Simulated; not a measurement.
# Response to strain in TiCr2

Consider TiCr₂ in the cubic Laves (MgCu2 type) structure (space group Fd-3m, No. 227; non-magnetic; a cell from a computed database, its experimental status unchecked).

```
TiCr2
1.0
    0.00000     3.38964     3.38964
    3.38964     0.00000     3.38964
    3.38964     3.38964     0.00000
Ti Cr
2 4
Cartesian
  0.00000   0.00000   0.00000
  1.69482   1.69482   1.69482
  4.23704   2.54223   2.54223
  2.54223   2.54223   4.23704
  2.54223   4.23704   2.54223
  4.23704   4.23704   4.23704
```

Cartesian axes are those of the cell as printed.

Strains are applied to the cell and any free atomic positions relax; under stress the whole cell relaxes.

All numbers come from Kohn–Sham DFT with the PBEsol functional, run with PAW and 420 eV plane waves, no spin-orbit coupling.

Notes on the quantities. energy relative to the base: free energy F.

```json
[
 {"case": "base", "energy relative to the base": "0 meV/atom", "volume per atom": "12.98 Å³", "space group": "Fd-3m (No. 227)"},
 {"case": "isotropic strain −2.16 %", "energy relative to the base": "+39 meV/atom", "volume per atom": "12.16 Å³", "space group": "Fd-3m (No. 227)"},
 {"case": "uniaxial strain ε_zz = −0.29 %", "energy relative to the base": "+0.1 meV/atom", "volume per atom": "12.94 Å³", "space group": "I4_1/amd (No. 141)"},
 {"case": "uniaxial stress, 1 GPa compression along x", "energy relative to the base": "+0.2 meV/atom", "volume per atom": "12.96 Å³", "space group": "I4_1/amd (No. 141)"}
]
```

Without a gap, meshes like the base's 12×12×12 leave anisotropic stresses uncertain by several tenths of a GPa, and small strain energies with them. Stability under load was not tested beyond the relaxation. Starting moments died away, wholly or in part, for the base; another magnetic solution may exist. All final runs are without spin polarisation.
